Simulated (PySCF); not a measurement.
PySCF 2.14.0, unrestricted PBE0/def2-svp, df: Mn(OH)2(NH3)2 ([NH3]->[Mn](<-[NH3])([OH])[OH]), charge 0, multiplicity 6, 13 atoms. The geometry is a generated start, not checked to be a minimum at this level.

```yaml
task: energy
method: pbe0
basis: def2-svp
two_electron_scheme: density fitting
mol.max_memory: 16000 MB
mf.max_cycle: 100
mf.conv_tol: 1e-09 (default)
mf.grids.level: 3 (default)
basis_functions: 127
grid_points: 155336
```

It runs on a single node (Arm Neoverse V2, 96 cores on 1 socket, no SMT, 1 L3 cache group).

Wall times, medians of two to five repeats, each run alone on the node (launch to exit). Unless noted, each process is bound to its own block of adjacent cores. The build: PyPI wheel: OpenMP (GNU), a bundled serial OpenBLAS 0.3.3 under its C layer, NumPy's threaded OpenBLAS held to generic ARMv8 kernels, libcint, Libxc; another build can shift the numbers. Scratch files lie in a memory file system.

All on 16 threads, 1 BLAS thread. Base settings, kept where nothing else is said: mf.init_guess = minao (default), mf.DIIS = CDIIS (default), mf.diis_space = 8 (default). The settings tried:
- the base settings
- mf.init_guess = atom
- mf.init_guess = huckel
- mf.DIIS = EDIIS
- mf.init_guess = 1e
- mf.diis_space = 4
- mf.init_guess = sap
- mf.DIIS = ADIIS

Q: Which of them ends in the fewest Fock builds (products with the orbital Hessian counted alike), and which in the least time?

A: Fewest Fock builds (products with the orbital Hessian counted alike): mf.init_guess = huckel (16). Shortest time: mf.init_guess = huckel, 4.4 s. No convergence: mf.DIIS = EDIIS (without SCF convergence in 100 cycles).

```
setting                 Fock builds (products with the orbital Hessian counted alike)  SCF cycles      wall time
----------------------  -------------------------------------------------------------  ----------  -------------
mf.init_guess = huckel                                                             16          14          4.4 s
mf.DIIS = ADIIS                                                                    22          20          6.1 s
the base settings                                                                  25          23          6.3 s
mf.init_guess = atom                                                               25          23          6.3 s
mf.init_guess = 1e                                                                 26          24          6.5 s
mf.diis_space = 4                                                                  25          23          6.7 s
mf.init_guess = sap                                                                62          60           14 s
mf.DIIS = EDIIS                                                                   101         100  not converged
```

10 planned settings were not run, for want of time.
